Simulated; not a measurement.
A set of related cells and their band gap.

Cell A: NaCl (rock salt, Fm-3m), 2 atoms in the cell, k-point mesh 10×10×10 on the run's own vectors.
```
CELL_PARAMETERS angstrom
      0.00000     2.84627     2.84627
      2.84627     0.00000     2.84627
      2.84627     2.84627     0.00000
ATOMIC_POSITIONS crystal
  Na 0.00000 0.00000 0.00000
  Cl 0.50000 0.50000 0.50000
```

Cell B: AgCl (rock salt, Fm-3m), 2 atoms in the cell, k-point mesh 10×10×10 on the run's own vectors.
AgCl has the cubic space group Fm-3m (No. 225), the rock salt structure, Pearson symbol cF8. Cell: a = b = c = 5.6134 Å, α = β = γ = 90.00°. Ag on 4a is surrounded by 6 Cl at 2.807 Å (octahedral). Cl on 4b sees 6 Ag at 2.807 Å (octahedral). (Neighbours: up to the widest gap in distance over summed covalent radii, below 1.35, at either atom; cation-cation and far metal-metal contacts left out.)
(The calculation used a cell of 2 atoms; values per cell refer to that cell.)

Cell C: CuCl (zinc blende, F-43m), 2 atoms in the cell; spin state with PBE: run without spin, k-point mesh 12×12×12 on the run's own vectors.
```cif
data_Cl4Cu4
_chemical_formula_sum 'Cu4 Cl4'
_space_group_name_H-M_alt 'F-43m'
_space_group_IT_number 216
_space_group_name_Hall 'F -4 2 3'
_cell_length_a 5.42137
_cell_length_b 5.42137
_cell_length_c 5.42137
_cell_angle_alpha 90.000
_cell_angle_beta 90.000
_cell_angle_gamma 90.000
loop_
_atom_site_label
_atom_site_type_symbol
_atom_site_symmetry_multiplicity
_atom_site_Wyckoff_symbol
_atom_site_fract_x
_atom_site_fract_y
_atom_site_fract_z
_atom_site_occupancy
Cu1 Cu 4 a 0.00000 0.00000 0.00000 1
Cl1 Cl 4 d 0.75000 0.75000 0.75000 1
```
(The calculation used a cell of 2 atoms; values per cell refer to that cell.)

Computed with an electronic-structure code (plane waves, PAW), its PAW set soft_1, cutoff 420 eV, 500 eV for r2SCAN. The structures are at rest with PBE; other levels are single points on them. HSE06 runs on coarser k-point meshes, which give the PBE gaps of the finer ones within 0.03 eV. Neutral cells; Fermi-Dirac smearing of at most 0.05 eV in the solids, energies taken to zero width. The lattices are those relaxed with PBE, so at other levels the solids can be strained, which adds to the spread. The d electrons get no Hubbard U. Spin-orbit coupling is left out. A dispersion term ran beside these levels; it doesn't touch the electrons. Gaps are highest filled to lowest empty Kohn-Sham level on the run's k-point mesh, states of defects and surfaces included; edges off the mesh make the true gap smaller, and under 0.08 eV counts as none; a gap is called direct where the least direct separation is within 0.02 eV of it.

**Question.** What does PBE give for the band gap of each cell (eV)?

**Answer.** 
| cell | PBE |
|---|---|
| A | 5.00 (direct) |
| B | 0.92 (indirect) |
| C | 0.53 (direct) |

With PBE the value is lowest for C and highest for A.

**Question.** Does the picture change with the functional?

**Answer.** 
```json
[
 {"cell": "A", "r2SCAN": "5.78 (direct)", "HSE06": "6.37"},
 {"cell": "B", "r2SCAN": "1.48 (indirect)", "HSE06": "2.42"},
 {"cell": "C", "r2SCAN": "0.89 (direct)", "HSE06": "2.35"}
]
```

With r2SCAN the value is lowest for C and highest for A. With HSE06 the value is lowest for C and highest for A.

The program is a first-principles code.
